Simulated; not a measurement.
Results of r²SCAN (PAW) for CdS (model structure, started from the h-BN type, P6₃/mmc, No. 194, 4 atoms in the cell).

Numerical settings: plane-wave cutoff 560 eV, 12×12×4 k mesh (along the axes of the cell as run), Fermi–Dirac smearing 0.01 eV, scalar-relativistic PAW data made under PBE.

Cell (relaxed at this level):

CdS is taken in the hexagonal space group P6₃/mmc (No. 194), Pearson symbol hP4. Lattice parameters: a = b = 4.409 Å, c = 5.747 Å, α = β = 90.00°, γ = 120.00°. Cd on 2c sees 3 S at 2.545 Å and 2 S at 2.873 Å (trigonal bipyramidal). S on 2d is surrounded by 3 Cd at 2.545 Å and 2 Cd at 2.873 Å (trigonal bipyramidal). (Neighbours: up to the widest gap in distance over summed covalent radii, below 1.35, at either atom; cation-cation and far metal-metal contacts left out.)

**Question.** Give the computed band gap and smallest direct gap on the k points sampled.

**Answer.** 
- band gap = 1.48 eV
- smallest direct gap on the k points sampled = 1.75 eV

Note: the relaxation could raise the start's symmetry but not lower it, so the cell can be a saddle point.

Spin–orbit coupling is not included.

A model structure was made by putting elements into a prototype or built by hand; it is no filed structure, need not be a known phase, and can be a saddle point held by its symmetry.

The program is a code for electronic structure.
